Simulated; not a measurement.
Functionals compared on H on the 1x1 (0001) surface of hexagonal WC (cut with top plane W), one in a 2x2 cell, started at the site 'hollow W-W-W', in the program (plane waves, PAW). The structure was relaxed with PBE; the other rows are single points on it, each with its references at the same level. Cutoff 420 eV (500 eV for r2SCAN).

Model: 29-atom slab, 8.4 Å thick at the start under the adsorbate (thin: gaps and levels are the slab's own), 6x6x1 mesh, Fermi-Dirac 0.1 eV, dipole correction, 12 atoms held, the rest relaxed; symmetry of the start imposed; no spin, no spin-orbit, no U, no dispersion correction. At the end it is bonded to 3 W. In PBE it is, or lies within 0.03 eV of, the lowest of the starts that converged. These notes are the PBE run's. Adsorption energies are against ½ H2(g). A negative adsorption energy means that the adsorbate is more stable on the surface than in its reference.

| functional | adsorption energy (eV) | work function of the top face (eV) | change of the work function (eV) | rough cost of the single point |
|---|---|---|---|---|
| PBE | -0.89 | 4.55 | -0.35 | – |
| RPBE | -0.74 | 4.42 | -0.36 | very roughly 80 core-seconds |
| r2SCAN | -0.99 | 4.61 | -0.46 | about 2.5 core-minutes (a rough figure) |

The program is a first-principles code.
